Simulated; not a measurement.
# HfO2, pressure series

Base system: HfO2 in the fluorite structure (space group Fm-3m, No. 225; a = 5.098 Å).

Cell and atoms are relaxed at each pressure.

Levels (PAW, earlier PAW set): PBE (420 eV, without spin-orbit coupling); r2SCAN (500 eV, no spin-orbit coupling).

The base cell above is that of PBE; each level relaxes its own structures.

| case | shift of the gap caused by the change, PBE | shift of the gap caused by the change, r2SCAN |
|---|---|---|
| pressure −2 GPa | -0.02 eV | -0.02 eV |
| pressure −1 GPa | -0.01 eV | -0.01 eV |
| pressure 1.8 GPa | +0.02 eV | +0.02 eV |
| pressure 4.2 GPa | +0.04 eV | +0.04 eV |
| pressure 9 GPa | +0.08 eV | +0.08 eV |
| pressure 18 GPa | +0.15 eV | +0.16 eV |
| pressure 30 GPa | +0.24 eV | +0.24 eV |
| pressure 45 GPa | +0.32 eV | +0.33 eV |
| pressure 60 GPa | +0.40 eV | +0.41 eV |

The two levels differ by at most about 0.02 eV. They put the cases in the same order.

With Hf present, leaving out spin-orbit coupling can change the band edges. Load acts through the strain it causes; cell and atoms are relaxed under it. No phonon test of stability was made. No other phases were tried under pressure. This is not the structure that HfO2 has at room temperature and ambient pressure.
